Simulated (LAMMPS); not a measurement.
Melts of Al (fcc) with 75 % of Al sites Cu cooled to 300 K at several rates.

All values are model results, not measurements: classical MD, pair style adp, file AlCu.adp; code LAMMPS. The potential was made mainly for Al-rich alloys and their Al₂Cu precipitates, so this Cu-rich melt (AlCu₃) lies outside its main domain, and the energies of glass against crystal may not hold for the real alloy.

| cooling rate (K/s) | energy above the crystal | state | density | coordination number of Al by Cu | rough cost |
|---|---|---|---|---|---|
| 1e+12 | -0.032 eV/atom | glass | 7.48 g/cm³ (one sample) | 9.8 (counted to 3.10 Å) | 100 core-minutes |
| 1e+13 | -0.014 eV/atom | glass | 7.42 g/cm³ (one sample) | 9.7 (counted to 3.10 Å) | 19 core-minutes |
| 1e+14 | 0.015 eV/atom | glass | 7.35 g/cm³ (one sample) | 9.5 (counted to 3.10 Å) | 7 core-minutes |

Energies compare relaxed structures at 0 K. The crystal is an fcc solid solution with Cu placed at random on the sites, anew for each run, and not the stable ordered phase. A negative value therefore doesn't mean that the glass is the most stable state.

Costs are rough and include melting and analysis.
